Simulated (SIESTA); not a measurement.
Worked example: self-consistent single point of CdS (Imm2, 2 atoms in the cell) in SIESTA.

Level of theory: SIESTA 5.4.2 with GGA PBE, numerical atomic orbitals DZP, PseudoDojo PBE standard norm-conserving potentials (rewritten from UPF to PSML).

The change in words: 1 x 1 x 1 supercell, one S atom moved by 0.02 angstrom along z. Reference geometry:
```
CELL_PARAMETERS angstrom
      0.00000     2.89545     2.89545
      2.89545     0.00000     2.89545
      2.89545     2.89545     0.00000
ATOMIC_POSITIONS crystal
  Cd 0.00000 0.00000 0.00000
  S  0.25000 0.25000 0.25000
```

Reference input (self-consistent single point, DFT, GGA PBE, numerical atomic orbitals DZP, PseudoDojo PBE standard norm-conserving potentials (rewritten from UPF to PSML)): XC.functional = GGA; XC.authors = PBE; potentials = PseudoDojo PBE standard; PAO.BasisSize = DZP; PAO.EnergyShift = 0.005 Ry; MeshCutoff = 350 Ry; kgrid.MonkhorstPack = 7 7 7; OccupationFunction = FD; ElectronicTemperature = 232.09 K; MaxSCFIterations = 150; SCF.Mixer.Method = Broyden; SCF.Mixer.Weight = 0.1. This run's input differs from it in these lines:

```diff
@@ -19,3 +19,3 @@
      0.000000000    0.000000000    0.000000000  1
-     2.735803754    2.735803754    2.735803754  2
+     2.735803754    2.735803754    2.773601618  2
 %endblock AtomicCoordinatesAndAtomicSpecies
```

The program printed (abridged):

```
        iscf     Eharris(eV)        E_KS(eV)     FreeEng(eV)     dDmax    Ef(eV) dHmax(eV)
   scf:    1    -5061.003258    -5068.531546    -5068.531546  1.621580 -3.570713  9.650076
   scf:    2    -5070.435546    -5069.528646    -5069.528646  0.097597 -4.060843  7.194194
   scf:    3    -5071.239276    -5070.721950    -5070.721950  0.270940 -4.178711  0.419052
   scf:    4    -5070.723452    -5070.722877    -5070.722877  0.007184 -3.560230  0.264325
   scf:    5    -5070.724668    -5070.724463    -5070.724463  0.022395 -3.707377  0.145309
   scf:    6    -5070.722500    -5070.723563    -5070.723563  0.005733 -3.752435  0.289264
   scf:    7    -5070.724547    -5070.724071    -5070.724071  0.002899 -3.738634  0.227404
   scf:    8    -5070.725305    -5070.724879    -5070.724879  0.009791 -3.685796  0.010426
   scf:    9    -5070.724884    -5070.724882    -5070.724882  0.000639 -3.685058  0.000484
   scf:   10    -5070.724882    -5070.724882    -5070.724882  0.000028 -3.685201  0.000374
SCF Convergence by DM+H criterion
max |DM_out - DM_in|         :     0.0000281217
max |H_out - H_in|      (eV) :     0.0003736236
SCF cycle converged after 10 iterations

Using DM_out to compute the final energy and forces

siesta: E_KS(eV) =            -5070.7249

siesta: E_KS - E_eggbox =     -5070.7249

siesta: Atomic forces (eV/Ang):
     1   -0.000132   -0.000132    0.125901
     2    0.000131    0.000131   -0.127601
   Tot   -0.000000   -0.000000   -0.001700
   Max    0.127601
   Res    0.073181    sqrt( Sum f_i^2 / 3N )
   Max    0.127601    constrained

Stress tensor Voigt[x,y,z,yz,xz,xy] (kbar):      -41.97      -41.97      -41.84       -0.09       -0.09        5.83
(Free)E + p*V (eV/cell)    -5069.4543
Target enthalpy (eV/cell)    -5070.7249

siesta: Program's energy decomposition (eV):
siesta: FreeEng =     -5070.724882

   [... lines left out ...]
siesta: Cell volume =         48.548767 Ang**3
siesta:          41.92944362         43.97173545  kBar
   [... lines left out ...]
               3s      3s      3py     3pz     3px     3py     3pz     3px
               3Pdxy   3Pdyz   3Pdz2   3Pdxz   3Pdx2-y2
   2  6.354   1.670   0.079   1.396   1.396   1.396   0.098   0.098   0.098
              0.027   0.027   0.021   0.027   0.021

mulliken: Qtot =       26.000

Mulliken Atomic Populations:
Atom #   charge [q] valence [e]  Species
     1     0.353758   19.646242  Cd
     2    -0.353758    6.353758  S
 Total    -0.000000
```

The run converged in 10 iterations. Against the reference run the free energy hardly moves (within 1 meV/atom), the pressure stays at 4.19 GPa, the largest force goes from 0.000 to 0.128 eV/Å and the gap on the mesh hardly changes (1.461 to 1.454 eV).

The starting cell has typed, rounded lattice constants, without a prior relaxation at this level. Its lattice was rescaled by up to half a per cent. For this run, on top of that: 1 x 1 x 1 supercell, one S atom moved by 0.02 angstrom along z. Values carry the incompleteness of an atom-centred basis. With a pressure of about 4 GPa the cell is away from its equilibrium volume at this level.
